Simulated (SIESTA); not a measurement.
SIESTA run on CuPdO₂ (Pmmm, 4 atoms in the cell): relaxation of cell and atoms, without spin polarisation. The cell holds an odd number of electrons (49) and Cu(II) can carry a moment, so a magnetic state, not tried here, may lie lower.

Method: LDA PW92, numerical atomic orbitals DZP, PseudoDojo LDA standard norm-conserving potentials (rewritten from UPF to PSML) (SIESTA).

```xyz
4
Lattice="2.9369 0.0000 0.0000 0.0000 3.0199 0.0000 0.0000 0.0000 5.2651" Properties=species:S:1:pos:R:3 pbc="T T T"
Cu     1.4684     1.5099     2.6325
Pd     0.0000     0.0000     0.0000
O      0.0000     1.5099     3.8987
O      0.0000     1.5099     1.3663
```

Reference input (self-consistent single point, DFT, LDA PW92, numerical atomic orbitals DZP, PseudoDojo LDA standard norm-conserving potentials (rewritten from UPF to PSML)): XC.functional = LDA; XC.authors = PW92; potentials = PseudoDojo LDA standard; PAO.BasisSize = DZP; PAO.EnergyShift = 0.01 Ry; MeshCutoff = 350 Ry; kgrid.MonkhorstPack = 11 11 6; OccupationFunction = MP; OccupationMPOrder = 0; ElectronicTemperature = 50 meV; MaxSCFIterations = 150; SCF.Mixer.Method = Pulay. This run's input differs from it in these lines:

```diff
@@ -45,2 +45,7 @@
 Diag.ParallelOverK           true
+MD.TypeOfRun                 FIRE
+MD.Steps                     40
+MD.MaxForceTol               0.02 eV/Ang
+MD.VariableCell              true
+MD.MaxStressTol              0.05 GPa
 WriteForces                  true
```

Output (repeated stretches shortened):

```
        iscf     Eharris(eV)        E_KS(eV)     FreeEng(eV)     dDmax    Ef(eV) dHmax(eV)
   scf:    1    -8859.488287    -9440.222782    -9440.231837  1.830123  1.487714115.662541
   scf:    2    -8934.107347    -9537.842433    -9537.846090  1.160198  0.991183 69.421867
   scf:    3    -9748.670311    -9706.044345    -9706.046308  1.712274 -4.072954 28.706822
   scf:    4    -9714.131767    -9711.740042    -9711.743105  0.222929 -4.121322 22.492490
   scf:    5    -9722.762373    -9717.923518    -9717.925265  0.208182 -4.107018 12.458732
   [... 11 lines left out ...]
   scf:   17    -9721.048851    -9721.048854    -9721.052267  0.000097 -3.889901  0.020130
   scf:   18    -9721.048842    -9721.048851    -9721.052277  0.000278 -3.889681  0.003809
   scf:   19    -9721.048843    -9721.048848    -9721.052277  0.000097 -3.889634  0.001468
   scf:   20    -9721.048851    -9721.048849    -9721.052277  0.000035 -3.889654  0.000637
SCF Convergence by DM+H criterion
max |DM_out - DM_in|         :     0.0000352821
max |H_out - H_in|      (eV) :     0.0006367896
SCF cycle converged after 20 iterations

Using DM_out to compute the final energy and forces

siesta: E_KS(eV) =            -9721.0488

siesta: E_KS - E_eggbox =     -9721.0488

siesta: Atomic forces (eV/Ang):
     1   -0.000000   -0.000000    0.000000
   [... lines left out ...]
siesta: Pressure (static):        -80.62653530  kBar
siesta: Pressure (total):        -80.62653530  kBar
No target stress found, assuming hydrostatic MD.TargetPressure.
Target stress (kBar)
outcell: Cell volume (Ang**3)        :     44.6708
        iscf     Eharris(eV)        E_KS(eV)     FreeEng(eV)     dDmax    Ef(eV) dHmax(eV)
siesta: Pressure (static):         -0.00914217  kBar
siesta: Pressure (total):         -0.00914217  kBar
   [... lines left out ...]
outcell: Cell angles (23,13,12) (deg):     90.0000     90.0000     90.0000
outcell: Cell volume (Ang**3)        :     44.6708

siesta: Program's energy decomposition (eV):
siesta: FreeEng =     -9721.105004

siesta: Stress tensor (static) (eV/Ang**3):
siesta:    -0.000076    0.000000   -0.000000
siesta:    -0.000000    0.000391    0.000000
siesta:    -0.000000   -0.000000   -0.000298

siesta: Constrained stress tensor (static) (eV/Ang**3):
siesta:    -0.000076    0.000000   -0.000000
siesta:     0.000000    0.000391   -0.000000
siesta:    -0.000000   -0.000000   -0.000298

siesta: Cell volume =         44.670778 Ang**3

siesta: Pressure (static):
siesta:                Solid            Molecule  Units
siesta:          -0.00000006         -0.00000032  Ry/Bohr**3
siesta:          -0.00000571         -0.00002939  eV/Ang**3
siesta:          -0.00914217         -0.04709124  kBar
```

The relaxation ended unconverged. 

The starting cell comes from a database of computed structures (which also holds hypothetical and non-ambient phases and stackings), without a prior relaxation at this level. Values carry the incompleteness of an atom-centred basis.

Cost on one core of a shared machine: roughly 10 min.
